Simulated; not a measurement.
**O on the 1x1 (111) surface of fcc Ni, ferromagnetic, one in a 2x1 cell, started at the site 'top Ni'**

The numbers are results of PBE (plane waves to 420 eV, PAW), not measurements.

Model: 9-atom slab, 6.0 Å thick at the start under the adsorbate (thin: gaps and levels are the slab's own), 7x14x1 mesh, Fermi-Dirac 0.1 eV, dipole correction, 4 atoms held, the rest relaxed; symmetry of the start imposed; spin-polarised, no spin-orbit, no U, no dispersion correction. At the end it is bonded to 3 Ni. In PBE it is, or lies within 0.03 eV of, the lowest of the starts that converged.

- adsorption energy against ½ O2(g) = -1.86 eV
- work function of the top face = 6.23 eV
- change of the work function = 1.16 eV
- change of the step from the bottom to the top vacuum level, against the clean slab = 1.17 eV
- energy released by relaxation = 2.28 eV
- height of the binding atom over the mean of the host atoms within 0.3 Å of the top one = 1.074 Å
- magnetic moment of the cell = 4.36 μB
- nearest host atoms of the binding atom = Ni at 1.80 Å, Ni at 1.81 Å, Ni at 1.81 Å
- largest move of a host atom = 0.16 Å
- note = the adsorbate left its starting site by 1.4 Å
- cost = roughly 40 core-minutes

A negative adsorption energy means that the adsorbate is more stable on the surface than in its reference.
